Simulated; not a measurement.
GaN under load (space group P6_3mc), r2SCAN with spin-orbit coupling, rigid bands. Condition of this run: uniaxial stress along c of 4 GPa (compression positive) (the target of the relaxation). Band gap 2.40 eV, N_c = 2.11e18 cm⁻³ and N_v = 4.66e19 cm⁻³ at 300 K, conductivity masses along x (a = (3.19, 0.00, 0.00) Å; b = (-1.60, 2.76, 0.00) Å; c = (0.00, 0.00, 5.13) Å) of 0.201 mₑ (electrons) and 1.73 mₑ (holes). Take k_BT = 0.02585 eV.

### Question
Find the intrinsic carrier density and the intrinsic Fermi level.

### Answer
n_i = √(N_c N_v) exp(−E_g/2k_BT) = 9.92e18 × exp(−46.42) = 6.9e-2 cm⁻³. The level lies (k_BT/2) ln(N_v/N_c) = 40 meV from mid-gap (positive towards the conduction band). Each 0.1 eV added to the gap lowers n_i by a factor of 6.9.

### Question
A film of it is 3 nm thick, with its normal along the direction named. Estimate the confinement energies in an infinite well.

### Answer
ħ²π²/(2m t²) = 0.376 eV·nm²/(m/mₑ × t²) gives 208 meV for electrons and 24.2 meV for holes, so the gap would widen to about 2.63 eV. Finite barriers and nonparabolic bands lower this, and with several valleys or bands the heaviest mass along the normal sets the lowest level, not this average.

### Question
What built-in voltage has an abrupt junction with N_A = 1e16 and N_D = 1e17 cm⁻³, all dopants ionised?

### Answer
V_bi = E_g/e − (k_BT/e) ln(N_c N_v/(N_A N_D)) = 2.40 − 0.02585 × 11.50 = 2.10 V, for the computed gap.

Rigid bands with the computed gap; masses take one relaxation time for all states. Geometry: cell and atoms relaxed with PBEsol.
